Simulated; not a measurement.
Consider a (111) superlattice of 3 double layers of CdS and 9 of CdSe (both in the zinc blende type), in-plane lattice that of InP; the cell holds Cd12S3Se9 (CdS and CdSe held in this type, which need not be the stable form). Offsets are the edge of CdSe less that of CdS. Slopes are of an electron's potential energy along the normal, counted in the direction from Cd to the anion bonded straight above it.

Levels used, each named beside its values: PBE (plane waves to 420 eV, PAW); r2SCAN (plane waves to 500 eV, PAW); HSE06 (plane waves to 420 eV, PAW). Geometries and values that name no level are of the first. Spin–orbit coupling is left out; PBE gaps are too small against experiment. Its k-point mesh 9×9×1, Fermi–Dirac width 0.01 eV. HSE06 ran on meshes of its own (6×6×2); its edges and gaps are taken over the mesh and over extra points off it, mostly where PBE has its edges.

Question: Predict its period, strains, gap, potential slopes and valence offset.

Answer: period: 43.44 Å
in-plane lattice vector: 4.214 Å
strain of bulk CdS held on this lattice, in plane and along the normal: +0.56 %, then -0.47 %
strain of bulk CdSe held on this lattice, in plane and along the normal: -3.81 %, then +3.19 %
PBE gap of the superlattice over the mesh and listed points off it: 0.43 eV
slope of the mean potential energy in CdS: +1.4 MV/cm × e
slope of the mean potential energy in CdSe: -0.4 MV/cm × e
r2SCAN gap of the superlattice over the mesh and listed points off it: 0.87 eV
valence offset, CdSe less CdS (PBE): +0.59 eV
valence offset, CdSe less CdS (HSE06 edges on the PBE line-up): +0.66 eV
